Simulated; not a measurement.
BN under load (space group I-4m2), r2SCAN, rigid bands. Condition of this run: uniaxial stress along [001] of -63 GPa (compression positive) (the target of the relaxation). Band gap 4.07 eV, N_c = 1.44e19 cm⁻³ and N_v = 5.66e19 cm⁻³ at 300 K, conductivity masses along z (a = (0.00, 1.78, 1.96) Å; b = (1.78, 0.00, 1.96) Å; c = (1.78, 1.78, 0.00) Å) of 0.318 mₑ (electrons) and 0.560 mₑ (holes). Take k_BT = 0.02585 eV.

A film of it is 2 nm thick, with its normal along the direction named. Estimate the confinement energies in an infinite well.

ħ²π²/(2m t²) = 0.376 eV·nm²/(m/mₑ × t²) gives 296 meV for electrons and 168 meV for holes, so the gap would widen to about 4.53 eV. Finite barriers and nonparabolic bands lower this, and with several valleys or bands the heaviest mass along the normal sets the lowest level, not this average.

Find the intrinsic carrier density and the intrinsic Fermi level.

n_i = √(N_c N_v) exp(−E_g/2k_BT) = 2.85e19 × exp(−78.72) = 1.9e-15 cm⁻³. The level lies (k_BT/2) ln(N_v/N_c) = 18 meV from mid-gap (positive towards the conduction band). Each 0.1 eV added to the gap lowers n_i by a factor of 6.9.

What thermal injection velocity √(2k_BT/πm) limits a ballistic channel along the direction named?

9.54e6 cm/s for electrons and 7.19e6 cm/s for holes, a ratio of √(m_h/m_e) = 1.33, for dilute carriers.

Rigid bands with the computed gap; masses take one relaxation time for all states. Spin-orbit coupling is left out. Geometry: cell and atoms relaxed with PBEsol.
